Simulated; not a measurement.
A periodic model of molten Si₁₈Na₆Ca₃O₄₂: The frame is taken from the liquid, at a set temperature of 1700 K (mean kinetic temperature of the stretch 1913 K), run with the CHGNet potential and a short-range wall. O atoms were pushed apart under 1.9 Å during the dynamics, to hinder bonds among them. The volume is set by the preparation, not predicted. It is a model cell: composition and starting density were chosen by hand, and all elements were melted together. The stretch lasted under a few ps.

```yaml
crystal:
  lattice:
    - [9.96387, 0.00000, 0.00000]
    - [0.00000, 9.96387, 0.00000]
    - [0.00000, 0.00000, 9.96387]
  atoms:
    - { symbol: Si, position: [0.30606, 0.80186, 0.38230] }
    - { symbol: Si, position: [0.24627, 0.51144, 0.83298] }
    - { symbol: Si, position: [0.23652, 0.82910, 0.11913] }
    - { symbol: Si, position: [0.22702, 0.11628, 0.12294] }
    - { symbol: Si, position: [0.10265, 0.30985, 0.28594] }
    - { symbol: Si, position: [0.12557, 0.61553, 0.26877] }
    - { symbol: Si, position: [0.96289, 0.49367, 0.89408] }
    - { symbol: Si, position: [0.50531, 0.36559, 0.47410] }
    - { symbol: Si, position: [0.66668, 0.11317, 0.58188] }
    - { symbol: Si, position: [0.72299, 0.03510, 0.89272] }
    - { symbol: Si, position: [0.84037, 0.64436, 0.18630] }
    - { symbol: Si, position: [0.91671, 0.10248, 0.38832] }
    - { symbol: Si, position: [0.12356, 0.96137, 0.56544] }
    - { symbol: Si, position: [0.32267, 0.81592, 0.79113] }
    - { symbol: Si, position: [0.25026, 0.33635, 0.58097] }
    - { symbol: Si, position: [0.53423, 0.83984, 0.55809] }
    - { symbol: Si, position: [0.74487, 0.58600, 0.44816] }
    - { symbol: Si, position: [0.82201, 0.95128, 0.13994] }
    - { symbol: Na, position: [0.02709, 0.12200, 0.78101] }
    - { symbol: Na, position: [0.37907, 0.09177, 0.40419] }
    - { symbol: Na, position: [0.59381, 0.54068, 0.80821] }
    - { symbol: Na, position: [0.43698, 0.17781, 0.84067] }
    - { symbol: Na, position: [0.54271, 0.87005, 0.04967] }
    - { symbol: Na, position: [0.90688, 0.26497, 0.08945] }
    - { symbol: Ca, position: [0.56371, 0.20898, 0.15014] }
    - { symbol: Ca, position: [0.83761, 0.80051, 0.71509] }
    - { symbol: Ca, position: [0.08406, 0.61795, 0.58305] }
    - { symbol: O, position: [0.20541, 0.68780, 0.39364] }
    - { symbol: O, position: [0.10241, 0.23499, 0.09539] }
    - { symbol: O, position: [0.04667, 0.09589, 0.50477] }
    - { symbol: O, position: [0.91275, 0.52105, 0.09515] }
    - { symbol: O, position: [0.34426, 0.82823, 0.94746] }
    - { symbol: O, position: [0.56739, 0.99545, 0.50584] }
    - { symbol: O, position: [0.93981, 0.99818, 0.25827] }
    - { symbol: O, position: [0.37488, 0.10036, 0.05738] }
    - { symbol: O, position: [0.88872, 0.56573, 0.52122] }
    - { symbol: O, position: [0.91701, 0.35004, 0.84303] }
    - { symbol: O, position: [0.24207, 0.66741, 0.73667] }
    - { symbol: O, position: [0.67757, 0.02801, 0.15365] }
    - { symbol: O, position: [0.21371, 0.93741, 0.42003] }
    - { symbol: O, position: [0.75480, 0.06610, 0.71718] }
    - { symbol: O, position: [0.12438, 0.35538, 0.45055] }
    - { symbol: O, position: [0.64325, 0.16568, 0.91444] }
    - { symbol: O, position: [0.30678, 0.19711, 0.62928] }
    - { symbol: O, position: [0.13940, 0.69572, 0.10979] }
    - { symbol: O, position: [0.86941, 0.00837, 0.98180] }
    - { symbol: O, position: [0.88845, 0.64889, 0.87349] }
    - { symbol: O, position: [0.02645, 0.82773, 0.57376] }
    - { symbol: O, position: [0.37102, 0.52510, 0.92165] }
    - { symbol: O, position: [0.65211, 0.45021, 0.42200] }
    - { symbol: O, position: [0.38482, 0.43486, 0.56856] }
    - { symbol: O, position: [0.81916, 0.79625, 0.15018] }
    - { symbol: O, position: [0.18106, 0.42518, 0.69365] }
    - { symbol: O, position: [0.66748, 0.87672, 0.87374] }
    - { symbol: O, position: [0.71897, 0.60863, 0.27827] }
    - { symbol: O, position: [0.59765, 0.25014, 0.58183] }
    - { symbol: O, position: [0.42295, 0.74457, 0.47414] }
    - { symbol: O, position: [0.11639, 0.52446, 0.92544] }
    - { symbol: O, position: [0.22158, 0.20183, 0.30054] }
    - { symbol: O, position: [0.37325, 0.80779, 0.23230] }
    - { symbol: O, position: [0.78748, 0.11484, 0.47883] }
    - { symbol: O, position: [0.18114, 0.45857, 0.22897] }
    - { symbol: O, position: [0.94936, 0.63594, 0.30473] }
    - { symbol: O, position: [0.17485, 0.96967, 0.09393] }
    - { symbol: O, position: [0.68127, 0.74660, 0.53591] }
    - { symbol: O, position: [0.19943, 0.93850, 0.72826] }
    - { symbol: O, position: [0.94523, 0.25101, 0.30597] }
    - { symbol: O, position: [0.46518, 0.28316, 0.32437] }
    - { symbol: O, position: [0.44401, 0.86004, 0.70056] }
```

All values below come from PBE, scalar-relativistic without spin-orbit coupling (plane waves to 420 eV, PAW). Sampling: the zone centre alone; Fermi-Dirac width 0.1 eV; no spin polarisation.

Problem. What static pressure (without the ions' kinetic part) does the frame have on this sampling and cutoff?

Solution. -11.2 kbar

Problem. Give the DFT forces beside those of the CHGNet potential, and the mean absolute difference of the components.

Solution. 
| atom | Fx | Fy | Fz | Fx CHGNet | Fy CHGNet | Fz CHGNet |
|---|---|---|---|---|---|---|
| Si1 | 1.71 | 3.23 | 0.45 | 1.85 | 3.86 | 0.31 |
| Si2 | -1.55 | 2.18 | -2.22 | -1.79 | 2.40 | -2.36 |
| Si3 | 3.20 | -2.98 | -3.83 | 3.58 | -3.21 | -3.24 |
| Si4 | -0.76 | 6.95 | 2.05 | -0.57 | 6.13 | 1.62 |
| Si5 | 2.09 | 0.76 | -0.06 | 1.39 | 0.92 | -0.01 |
| Si6 | -4.04 | -3.26 | -3.55 | -3.62 | -2.81 | -3.17 |
| Si7 | -3.92 | 2.68 | 2.65 | -3.09 | 2.71 | 2.96 |
| Si8 | 2.98 | -2.17 | -2.99 | 3.09 | -1.76 | -2.60 |
| Si9 | 2.03 | -2.56 | 1.19 | 1.84 | -3.03 | 1.33 |
| Si10 | 0.34 | -3.07 | -2.08 | 0.75 | -3.24 | -2.17 |
| Si11 | 3.52 | -3.67 | -2.22 | 2.96 | -3.59 | -2.19 |
| Si12 | 3.15 | 1.86 | -0.86 | 3.25 | 1.79 | -0.87 |
| Si13 | -0.04 | -2.49 | 0.38 | 0.03 | -2.69 | 0.53 |
| Si14 | -5.46 | -0.84 | -1.57 | -5.43 | -0.99 | -1.50 |
| Si15 | -2.21 | -1.00 | -3.07 | -1.97 | -1.28 | -3.01 |
| Si16 | 0.56 | -1.39 | 0.08 | 0.27 | -1.44 | 0.11 |
| Si17 | 0.66 | -0.03 | -1.05 | 0.16 | -0.23 | -1.74 |
| Si18 | 0.63 | 3.49 | -0.42 | 0.54 | 3.67 | -0.43 |
| Na19 | -0.26 | 0.96 | 0.49 | -0.21 | 0.80 | 0.48 |
| Na20 | -0.09 | 0.73 | 0.45 | -0.16 | 0.56 | 0.48 |
| Na21 | -0.03 | -0.12 | 0.46 | -0.07 | -0.01 | 0.49 |
| Na22 | -0.54 | -0.07 | -0.40 | -0.54 | -0.04 | -0.39 |
| Na23 | -0.35 | -0.19 | 0.39 | -0.43 | -0.24 | 0.31 |
| Na24 | -1.57 | 0.49 | -1.24 | -1.74 | 0.55 | -1.08 |
| Ca25 | -0.49 | 0.24 | -1.15 | -0.38 | 0.17 | -1.12 |
| Ca26 | 0.03 | -0.40 | 0.73 | 0.01 | -0.14 | 0.66 |
| Ca27 | -0.23 | -1.02 | -0.04 | 0.06 | -0.81 | -0.33 |
| O28 | -3.59 | -4.30 | -0.85 | -3.77 | -4.48 | -0.83 |
| O29 | 2.96 | -1.75 | -0.08 | 3.26 | -1.90 | 0.44 |
| O30 | -1.20 | -0.97 | 0.67 | -1.48 | -0.77 | 0.49 |
| O31 | -1.69 | 0.06 | -1.29 | -1.56 | 0.29 | -1.54 |
| O32 | -1.14 | -0.22 | 2.80 | -1.05 | -0.23 | 3.02 |
| O33 | -0.46 | -1.22 | 1.15 | -0.43 | -1.06 | 1.07 |
| O34 | -1.85 | -0.01 | 0.50 | -1.98 | -0.05 | 0.47 |
| O35 | 0.12 | 1.40 | 0.80 | 0.16 | 1.59 | 0.78 |
| O36 | -3.51 | 0.14 | 0.80 | -3.25 | 0.14 | 1.13 |
| O37 | 0.17 | 0.52 | 0.43 | 0.11 | 0.51 | 0.24 |
| O38 | 1.85 | 1.35 | 1.53 | 1.85 | 1.26 | 1.50 |
| O39 | 1.17 | -1.21 | 0.93 | 1.17 | -1.30 | 1.10 |
| O40 | 2.46 | -1.17 | 0.58 | 2.42 | -1.23 | 0.68 |
| O41 | -0.11 | -0.82 | -0.21 | -0.10 | -0.81 | -0.49 |
| O42 | 1.95 | 1.06 | 3.25 | 2.05 | 1.23 | 3.57 |
| O43 | -1.55 | 2.18 | 1.83 | -1.69 | 2.19 | 1.86 |
| O44 | -0.31 | -1.09 | -0.21 | -0.28 | -0.94 | -0.21 |
| O45 | 1.50 | 1.63 | 3.15 | 1.37 | 1.77 | 3.31 |
| O46 | -0.24 | 0.39 | 0.36 | -0.13 | 0.36 | 0.39 |
| O47 | 0.44 | -2.12 | -2.19 | 0.40 | -2.31 | -1.98 |
| O48 | -0.36 | 1.81 | 0.28 | -0.56 | 1.72 | 0.34 |
| O49 | 3.09 | -1.32 | -0.16 | 3.22 | -1.49 | -0.24 |
| O50 | -3.10 | -0.62 | 3.37 | -3.12 | -0.87 | 3.58 |
| O51 | 2.76 | 0.34 | -2.20 | 2.50 | 0.36 | -2.31 |
| O52 | -0.48 | 0.00 | -1.54 | -0.31 | 0.03 | -1.57 |
| O53 | -0.56 | 1.40 | 3.32 | -0.53 | 1.52 | 3.57 |
| O54 | 0.77 | 1.58 | -0.11 | 0.68 | 1.58 | -0.03 |
| O55 | -2.43 | 0.55 | 2.05 | -2.72 | 0.84 | 2.04 |
| O56 | -3.08 | 3.59 | -0.22 | -3.33 | 3.80 | -0.35 |
| O57 | 2.15 | 1.64 | 1.09 | 2.25 | 1.61 | 1.26 |
| O58 | 0.57 | -0.60 | -0.11 | -0.01 | -0.99 | -0.53 |
| O59 | 1.55 | -4.21 | -2.68 | 1.53 | -4.13 | -3.08 |
| O60 | -2.55 | 1.29 | -1.99 | -2.51 | 1.06 | -2.30 |
| O61 | 0.87 | -0.26 | -2.19 | 1.08 | -0.17 | -2.28 |
| O62 | -2.19 | 1.89 | 1.02 | -2.19 | 2.00 | 1.00 |
| O63 | 6.84 | 0.91 | 0.58 | 7.10 | 0.87 | 0.55 |
| O64 | -2.63 | -1.43 | 0.65 | -2.77 | -1.00 | 0.62 |
| O65 | -1.67 | -0.30 | 0.56 | -1.35 | -0.59 | 0.23 |
| O66 | 0.24 | 0.34 | -1.27 | 0.26 | 0.40 | -1.37 |
| O67 | -0.61 | -0.51 | 0.84 | -0.59 | -0.58 | 0.79 |
| O68 | 1.26 | 1.92 | 4.11 | 1.26 | 1.87 | 4.09 |
| O69 | 3.22 | -0.16 | -1.91 | 3.30 | -0.08 | -2.05 |
(forces in eV/Å)
Mean absolute difference 0.162 eV/Å against an r.m.s. DFT component of 1.94 eV/Å.
